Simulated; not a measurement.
Pressure series in Sr2ZnMoO6

Start from Sr$_{2}$ZnMoO$_{6}$ (space group I4/m, No. 87).

```
Sr2ZnMoO6
1.0
   -2.78128     2.78128     4.01006
    2.78128    -2.78128     4.01006
    2.78128     2.78128    -4.01006
Sr Zn Mo O
2 1 1 6
Direct
  0.25000   0.75000   0.50000
  0.75000   0.25000   0.50000
  0.50000   0.50000   0.00000
  0.00000   0.00000   0.00000
  0.28112   0.19790   0.47902
  0.71888   0.80210   0.52098
  0.19790   0.71888   0.91678
  0.80210   0.28112   0.08322
  0.23923   0.23923   0.00000
  0.76077   0.76077   0.00000
```

Cell and atoms are relaxed at each pressure.

Method: plane-wave PAW DFT at the r2SCAN level (unnamed code 500 eV), scalar-relativistic without spin-orbit coupling, earlier PAW set.

```tsv
pressure (GPa)	band gap (eV)
-2	2.54
-1	?
0	2.51
3	2.47
7	2.42
15	2.33
```

Fit E_g = E₀ + αP + βP² to the rows shown and predict the withheld row.

Least squares on the printed values gives E₀ = 2.51 eV, α = -14.0 meV/GPa, β = 0.13 meV/GPa² (largest residual 0.00 eV); this predicts 2.52 eV, and the run gives 2.52 eV, in agreement.

Load acts through the strain it causes; cell and atoms are relaxed under it. Stability against distortions was not tested. Competing high-pressure phases were not computed.
